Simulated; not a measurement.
Take ZnCu in the CsCl type structure (space group Pm-3m, No. 221; a = 2.964 Å; relaxed with 0.1 eV smearing) as the base. Axes: x, y, z lie along the cube axes.

All numbers come from PBE, PAW, 420 eV (no spin-orbit coupling).

For the base:

The shortest interatomic distance comes out as 256.7 pm.

Now apply this change: biaxial strain −0.83 %, plane normal [111], relaxed out of plane (Cartesian); in-plane vectors clamped, the third vector and the atoms free.

How does this affect the out-of-plane strain?

The out-of-plane strain amounts to +0.43 %.

What does the calculation give for the in-plane stress after the change?

The mean in-plane stress (compression positive) comes out as +2.2 GPa.

What does the calculation give for the energy relative to the base after the change?

The energy increases by 1.5 meV/atom.

How does this affect the shortest interatomic distance?

The shortest interatomic distance falls by 1.8 pm to 254.9 pm.

Stability against distortions was not tested. The final runs are not spin-polarised.
